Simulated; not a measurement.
Base system: SnTe in the rock salt structure (space group Fm-3m, No. 225; a = 6.409 Å). Axes: x, y, z lie along the cube axes.

(Cell as relaxed with PBE.)

Levels (PAW): PBE (420 eV, no SOC); r2SCAN (500 eV, scalar-relativistic without spin-orbit coupling).

Each level relaxes its own structure.

```json
[
 {"base": "volume per atom", "PBE": "32.91 Å³", "r2SCAN": "32.30 Å³"},
 {"base": "lattice parameter a", "PBE": "640.9 pm", "r2SCAN": "637.0 pm"},
 {"base": "band gap", "PBE": "0.05 eV", "r2SCAN": "0.13 eV"}
]
```

Now apply this change: a pure shear with ε_xz = ε_zx = 0.0143; the atoms relax in the strained cell.

```json
[
 {"quantity": "energy relative to the base (free energy F)", "PBE": "+1.4 meV/atom", "r2SCAN": "___"},
 {"quantity": "pressure (mean of the normal stresses, compression positive)", "PBE": "0.0 GPa", "r2SCAN": "___"},
 {"quantity": "shortest interatomic distance", "PBE": "320.5 pm", "r2SCAN": "___"}
]
```

Question: What does r2SCAN give?

Answer: 
- energy relative to the base (free energy F), r2SCAN: +1.5 meV/atom
- pressure (mean of the normal stresses, compression positive), r2SCAN: 0.0 GPa
- shortest interatomic distance, r2SCAN: 318.5 pm

PBE's shortest interatomic distance lies 2.0 pm above r2SCAN's (0.6 %); the two agree on the pressure. Neither level is exact; r2SCAN is the comparison here, not a measurement.

Spin-orbit coupling, missing from the scalar runs, can matter with Te. No phonon test of stability was made. The final runs are not spin-polarised. A zero or small gap of SnTe can be the functional's error rather than a property of the material.
